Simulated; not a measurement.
Subject: the formation energy of the neutral V_C in NbC (rock salt, Fm-3m). Reaction: 8 NbC (rock salt) → cell A + C (graphite).

Cell A: a supercell of 16 sites of NbC (rock salt, Fm-3m) with one empty C site amid 6 Nb; spin state with PBE: run without spin, k-point mesh 6×6×6.
```
CELL_PARAMETERS angstrom
      6.29286     0.00000     0.00000
      3.14643     5.44978     0.00000
      3.14643     1.81659     5.13810
ATOMIC_POSITIONS crystal
  Nb 0.00000 0.00000 0.00000
  Nb 0.99599 0.99599 0.50401
  C  0.25000 0.25000 0.75000
  Nb 0.99599 0.50401 0.99599
  C  0.25000 0.75000 0.25000
  Nb 0.99599 0.50401 0.50401
  C  0.25000 0.75000 0.75000
  Nb 0.50401 0.99599 0.99599
  C  0.75000 0.25000 0.25000
  Nb 0.50401 0.99599 0.50401
  C  0.75000 0.25000 0.75000
  Nb 0.50401 0.50401 0.99599
  C  0.75000 0.75000 0.25000
  Nb 0.50000 0.50000 0.50000
  C  0.75000 0.75000 0.75000
```

Reference: C (graphite, P6₃/mmc), 4 atoms in the cell, k-point mesh 18×18×6 on the run's own vectors. Conventional cell: a = 2.465 Å, b = 2.465 Å, c = 6.742 Å, α = 90.00°, β = 90.00°, γ = 120.00°.

Reference: NbC (rock salt, Fm-3m), 16 atoms in the cell, a perfect crystal on lattice vectors that match the other cells'; spin state with PBE: run without spin, k-point mesh 6×6×6 on the run's own vectors.

Computed with an electronic-structure code (plane waves, PAW), the program's default PAW set, cutoff 420 eV, 500 eV for r2SCAN. The structures are at rest with PBE+D3(BJ), within the held lattices; other levels are single points on them. Neutral cells; Fermi-Dirac smearing of at most 0.05 eV in the solids, energies taken to zero width. The lattices are those relaxed with PBE+D3(BJ), so at other levels the solids can be strained, which adds to the spread. A dispersion term (D3(BJ), or D4 for r2SCAN) was computed beside these levels and is taken off wherever the name lacks it. Nuclei at rest; no vibrational terms. Cells are local rest points, mostly with their start's symmetry. Values are for these cell sizes. The cell is small for its defects, so this is an ordered compound on the host's lattice rather than an isolated defect. The value holds for the reservoirs listed; other chemical potentials shift it. Cell A has symmetry Fm-3m and got no random move, so less symmetric positions, which may lie lower, weren't tried.

Problem. What value does PBE give?

Solution. 0.27 eV, for 8 NbC (rock salt) → cell A + C (graphite).

Problem. List the value at the remaining levels and say how far they part.

Solution. 
| Level | value (eV) | less PBE |
|---|---|---|
| r2SCAN | 0.49 | 0.22 |
| r2SCAN+D4 | 0.61 | 0.34 |

The levels span 0.34 eV, from PBE (0.27) to r2SCAN+D4 (0.61).

The program is a code for electronic structure.
